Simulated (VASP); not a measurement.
**Mg2Si: stress against strain**

Mg2Si (antifluorite, Fm-3m, 21.052 Å³/atom and stress up to 0.08 GPa in the relaxed cell, cube axes along x, y and z) under a strain ε along a cube axis (axis z), the other axes held. PBEsol in VASP (plane waves, PAW), 480 eV, 8×8×8 Γ-centred mesh, Gaussian smearing 0.05 eV; ions are relaxed, or left where forces stay under 0.02 eV/Å, within the symmetry of each cell. Stress is positive for a compressed cell.

Here s stands for strain and y for stress zz.

| strain (%) | stress zz (GPa) |
|---|---|
| -1.50 | 1.91 |
| -1.00 | 1.29 |
| -0.50 | 0.68 |
| 0.00 | 0.08 |
| 0.50 | -0.51 |
| 1.00 | -1.09 |
| 1.50 | -1.66 |
| 3.00 | ? |

Fit y against s with a straight line, and predict the withheld value at s = 3.00.

Means: s 0, y 0.100. About the means, the sum of products is -8.3300 and the sum of squares of s is 7.0000; the slope is their ratio. Least squares gives y = 0.100 - 1.1900·s. Residuals (row less fit): 0.025, 0.000, -0.015, -0.020, -0.015, 0.000, 0.025; standard error 0.020 (degrees of freedom: 5). The slope gives the elastic constant C11 = 119.0 ± 0.8 GPa (± standard error of the fit, which holds the terms cut off). At the withheld row, y = 0.100 - 1.1900 × 3.0 = -3.470 GPa. The calculation gives -3.31 GPa, 0.160 GPa above the prediction (3.1 % of the range of y in the table). The row lies outside the fitted rows, so this is an extrapolation. From the scatter of the fitted rows alone, a prediction at this place has a standard error of 0.032 GPa, so the miss is 5.0 times that.

A polynomial of degree 2 through the 12 other runs of the series gives -3.31 there, so most of the miss is curvature that the fit leaves out. This level leaves no gap over 0.05 eV at strain -1.50, -1.00 %. Rows are the converged runs of the series near zero and its far end, less any whose ions stayed unrelaxed beside relaxed ones; series whose fitted rows scatter by over a few per cent of the range, as at a crossing or softening among them, aren't shown in this form. Most that stay on the fit to the last digits aren't either.
